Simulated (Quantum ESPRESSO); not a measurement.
# How a calculation on Zr3O (P1, 8 atoms in the cell) responds to its settings

```
Zr3O
1.0
    5.64999     0.00000     0.00000
   -2.82499     4.89304     0.00000
    0.00000     0.00000     5.19391
Zr O
6 2
Direct
  0.99049   0.65205   0.49442
  0.34594   0.00069   0.00133
  0.34218   0.34908   0.50115
  0.99457   0.33403   0.99866
  0.65994   0.99951   0.50494
  0.65631   0.65630   0.99296
  0.67172   0.33080   0.75204
  0.33885   0.67754   0.25451
```

Base run A: PBEsol, GBRV 1.5 ultrasoft (PBESOL) pseudopotentials (Quantum ESPRESSO 7.5), self-consistent single point.

Its settings: ecutwfc = 40 Ry; ecutrho = 320 Ry; occupations = smearing; smearing = cold; degauss = 0.0036749 Ry; potentials = {Zr: zr_pbesol_v1.uspp.F.UPF, O: o_pbesol_v1.2.uspp.F.UPF}; K_POINTS = automatic 3 3 3 0 0 0; conv_thr = 1e-11 Ry; mixing_beta = 0.4.

The starting cell comes from a database of computed structures (which also holds hypothetical and non-ambient phases and stackings), without a prior relaxation at this level. Its atoms were displaced at random from the sites of space group no. 182. In the base run, with a pressure of about -4 GPa the cell is away from its equilibrium volume at this level. Without a gap this mesh is coarse (it stands for a supercell whose shortest vector is 16 Å).

A dash stands where there is no value to compare (another energy zero or no entropy term, no result, no spin, no clean gap, or a mesh too coarse for one). 

| run | change | pressure (GPa) | largest force (eV/Å) | dispersion energy (eV/atom) |
|---|---|---|---|---|
| A | base | -3.77 | 0.573 | – |
| B | vdw_corr: default → grimme-d3; dftd3_version: default → 3; dftd3_threebody: default → false [PBEsol-D3(0)] | -6.82 | 0.573 | -0.274 |
| C | vdw_corr: default → grimme-d3; dftd3_version: default → 4; dftd3_threebody: default → false [PBEsol-D3(BJ)] | -8.05 | 0.573 | -0.471 |
| D | vdw_corr: default → grimme-d3; dftd3_version: default → 4; dftd3_threebody: default → true [PBEsol-D3(BJ) with three-body term] | -7.42 | 0.573 | -0.435 |

Run C against A: The pressure goes from -3.77 to -8.05 GPa and the largest force stays at 0.573 eV/Å.

Run D against A: The pressure goes from -3.77 to -7.42 GPa and the largest force stays at 0.573 eV/Å.

Left out of this page: 1 run of the series held back from this collection.
